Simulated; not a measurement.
Input:

```
ZnSe
1.0
    0.01868     2.81853     2.81853
    2.81853     0.01868     2.81853
    2.81853     2.81853     0.01868
Zn Se
1 1
Cartesian
  0.00341   0.00341   0.00341
  1.41052   1.41052   1.41052
```

Level of theory: PBE with spin-orbit coupling, rigid bands (plane waves, PAW). Condition of this run: biaxial stress in (111) of 0.8 GPa (compression positive) (the target of the relaxation). Geometry: cell and atoms relaxed with PBEsol, then loaded as said.

**Question.** What conductivity effective mass do dilute holes have at 300 K, taken from the conductivity averaged over directions? (Under this stress, the mass along [111] differs from that in the (111) plane.)

**Answer.** 0.63 mₑ.

**Question.** Predict the electron conductivity mass (n e² τ/σ) at 300 K, again from the conductivity averaged over directions.

**Answer.** 0.110 mₑ.

**Question.** And the band gap?

**Answer.** 1.25 eV at this level; semilocal functionals usually fall short of the measured gap.

Rigid bands, one relaxation time for all states, no polarons. Geometry: cell and atoms relaxed with PBEsol.
